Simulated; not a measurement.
Start of a relaxation of Al-slab on WC-type WC(0001), W-ended-slab (a run towards one local minimum of the spacing) (facing atoms over hollows or bridges; layers strained to one cell):

```yaml
crystal:
  lattice:
    - [2.86725, 0.00000, 0.00000]
    - [-1.43363, 2.48311, 0.00000]
    - [0.00000, 0.00000, 35.73300]
  atoms:
    - { symbol: W, position: [0.33333, 0.66667, 0.25187] }
    - { symbol: C, position: [0.66667, 0.33333, 0.29161] }
    - { symbol: W, position: [0.33333, 0.66667, 0.33135] }
    - { symbol: C, position: [0.66667, 0.33333, 0.37109] }
    - { symbol: W, position: [0.33333, 0.66667, 0.41082] }
    - { symbol: C, position: [0.66667, 0.33333, 0.45056] }
    - { symbol: W, position: [0.33333, 0.66667, 0.49030] }
    - { symbol: Al, position: [0.66667, 0.33333, 0.55327] }
    - { symbol: Al, position: [0.33333, 0.66667, 0.61822] }
    - { symbol: Al, position: [0.00000, 0.00000, 0.68318] }
    - { symbol: Al, position: [0.66667, 0.33333, 0.74813] }
```

Calculation: PBE+D3(BJ) (plane waves to 420 eV, PAW). No spin–orbit coupling. Its k-point mesh 18×18×1, Fermi–Dirac width 0.05 eV. A dipole correction is on.

Held fixed: the whole cell; x and y of atoms 10, 11 are held; free forces relaxed under 0.012 eV/Å.

What does it relax into, and how much energy is released?

The energy falls by 0.040 eV, and the end has space group P3m1, which the start had and the run cannot lower; the largest move of an atom within the cell is 0.101 Å (Al11).

```yaml
crystal:
  lattice:
    - [2.86725, 0.00000, 0.00000]
    - [-1.43363, 2.48311, 0.00000]
    - [0.00000, 0.00000, 35.73300]
  atoms:
    - { symbol: W, position: [0.33333, 0.66667, 0.25336] }
    - { symbol: C, position: [0.66667, 0.33333, 0.29170] }
    - { symbol: W, position: [0.33333, 0.66667, 0.33202] }
    - { symbol: C, position: [0.66667, 0.33333, 0.37200] }
    - { symbol: W, position: [0.33333, 0.66667, 0.41175] }
    - { symbol: C, position: [0.66667, 0.33333, 0.45218] }
    - { symbol: W, position: [0.33333, 0.66667, 0.49104] }
    - { symbol: Al, position: [0.66667, 0.33333, 0.55317] }
    - { symbol: Al, position: [0.33333, 0.66667, 0.61731] }
    - { symbol: Al, position: [0.00000, 0.00000, 0.68055] }
    - { symbol: Al, position: [0.66667, 0.33333, 0.74531] }
```
